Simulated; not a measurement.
Base system: GaSe in the beta-GaS type structure (space group P6_3/mmc, No. 194; a = 3.754 Å, c = 16.118 Å; layered, stacked along the Cartesian z axis). Axes: x lies along a and z along c of the hexagonal cell.

Level of theory: r2SCAN+rVV10, without spin-orbit coupling.

Base values:

The pressure comes out as 0.00 GPa. The band gap is 1.47 eV and the gap character is direct at Γ.

The change: uniaxial strain ε_xx = −1.60 %, all other strain components held at zero; the atoms relax in the strained cell.

Problem. Estimate the effect on the largest internal atomic displacement, energy relative to the base, pressure, band gap and gap character.

Solution. The largest internal atomic displacement comes out as 0.021 Å; the energy grows by 2.1 meV/atom; the pressure (mean of the normal stresses, compression positive) goes from zero to 0.79 GPa; the band gap increases by 0.03 eV (1.47 eV → 1.50 eV); the gap character becomes indirect, Γ → S (base: direct at Γ).

Stability against distortions was not tested. k-point labels follow each cell's own Brillouin zone.
